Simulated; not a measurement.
# Several settings converged on VW3 (Fm-3m, 4 atoms in the cell)

```xyz
4
Lattice="0.0000 3.1095 3.1095 3.1095 0.0000 3.1095 3.1095 3.1095 0.0000" Properties=species:S:1:pos:R:3 pbc="T T T"
V      0.0000     0.0000     0.0000
W      1.5547     1.5547     1.5547
W      4.6642     4.6642     4.6642
W      3.1095     3.1095     3.1095
```

Base method: LDA (PW92), default PAW files made with PBE (plane waves).

Base settings: basis.ecutwfc = 420 eV; kpoints.mp_grid.grid = 9 9 9; hamiltonian.xc = lda; hamiltonian.pseudopotentials = {kind: paw} (the program's default PAW files); scf.occupations.method = gaussian; scf.occupations.width = 0.1 eV.

Core times come from one kind of shared machine, to one figure; runs under 30 s give none.

**Zone-centre phonons against the cutoff**

In this ladder: phonons.method = dfpt.

The mesh stays at the base's, so the ladder's end is converged at best in this setting alone.

Frequencies are those of the unrelaxed cell, without the LO-TO term of polar crystals.

Only quantities that move along the ladder and can be compared are tabulated.

| basis.ecutwfc | highest zone-centre frequency (cm⁻¹) | lowest optical frequency (cm⁻¹) | core time / last (rough) |
|---|---|---|---|
| 210 eV | 242.1 | 165.1 | – |
| 250 eV | 289.5 | 179.0 | – |
| 295 eV | 278.5 | 174.7 | 0.4 |
| 355 eV | 278.3 | 175.0 | 0.5 |
| 420 eV | 278.1 | 175.0 | 0.6 |
| 505 eV | 278.1 | 174.9 | 0.8 |
| 630 eV | 278.1 | 174.9 | 1 |

Coarsest basis.ecutwfc that holds the lowest optical frequency within 5 cm⁻¹ of the last step, with all finer ones: 250 eV; the step before is off by 9.8 cm⁻¹.

Coarsest basis.ecutwfc that holds the highest zone-centre frequency within 10 cm⁻¹ of the last step, with all finer ones: 295 eV, at about 0.4 of the last step's time; the step before is off by 11 cm⁻¹.

**Zone-centre phonons against the mesh**

In this ladder: phonons.method = dfpt.

Frequencies are those of the unrelaxed cell, without the LO-TO term of polar crystals.

Only quantities that move along the ladder and can be compared are tabulated.

```csv
kpoints.mp_grid.grid,highest zone-centre frequency (cm⁻¹),lowest optical frequency (cm⁻¹),core time / last (rough)
3 3 3,253.6,161.8,–
4 4 4,274.5,173.2,–
5 5 5,281.0,176.1,–
6 6 6,268.6,163.5,–
7 7 7,273.7,165.3,0.03
11 11 11,276.7,172.2,0.09
14 14 14,276.2,171.6,0.2
17 17 17,277.0,172.9,0.5
21 21 21,276.6,172.1,1
```

Coarsest kpoints.mp_grid.grid that holds the highest zone-centre frequency within 1 cm⁻¹ of the last step, with all finer ones: 11 11 11, at about 0.09 of the last step's time; the step before is off by 2.9 cm⁻¹.

Coarsest kpoints.mp_grid.grid that holds the lowest optical frequency within 2 cm⁻¹ of the last step, with all finer ones: 11 11 11, at about 0.09 of the last step's time; the step before is off by 6.9 cm⁻¹.

**The force threshold of a relaxation**

On VW3 (I4mm, 4 atoms in the cell): one atom moved by 0.15 angstrom.

In this ladder: relax = atoms.

The mesh stays at the base's, so the ladder's end is converged at best in this setting alone.

Only quantities that move along the ladder and can be compared are tabulated.

```tsv
relax.f_tol	largest force left (eV/Å)	relaxation steps	core time / last (rough)
0.2 eV/Å	0.0198	4	0.7
0.1 eV/Å	0.0198	4	0.7
0.05 eV/Å	0.0198	4	0.7
0.03 eV/Å	0.0198	4	0.7
0.02 eV/Å	0.0198	4	0.7
0.01 eV/Å	0.0002	5	0.8
0.005 eV/Å	0.0002	5	0.8
0.002 eV/Å	0.0002	6	1.0
0.001 eV/Å	0.0002	6	1
```

Coarsest relax.f_tol that holds the largest force left within 0.005 eV/Å of the last step, with all finer ones: 0.01 eV/Å; the step before is off by 0.020 eV/Å.

On the base run: the starting cell comes from a database of computed structures (which also holds hypothetical and non-ambient phases and stackings), without a prior relaxation at this level. Its lattice was rescaled by up to half a per cent. Spin polarisation is off. In the base run, with a pressure of about -7 GPa the cell is away from its equilibrium volume at this level.

Keys are those of the program.
